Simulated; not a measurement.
**Monolayer 1H MoSe2 under -4 % biaxial strain**

Method: HSE06, at the PBE geometry (plane waves to 420 eV, PAW).

Slab: 3 atoms; k 6x6x1, smearing 0.025 eV, dipole-corrected; single point; on the structure that PBE left under its start's symmetry; no spin, no spin-orbit, no U.

| Quantity | Value |
|---|---|
| gap of the slab on its k-mesh | 1.94 eV |
| highest filled level below the top vacuum level | 5.56 eV |
| cost | about 3 core-minutes (a rough figure) |
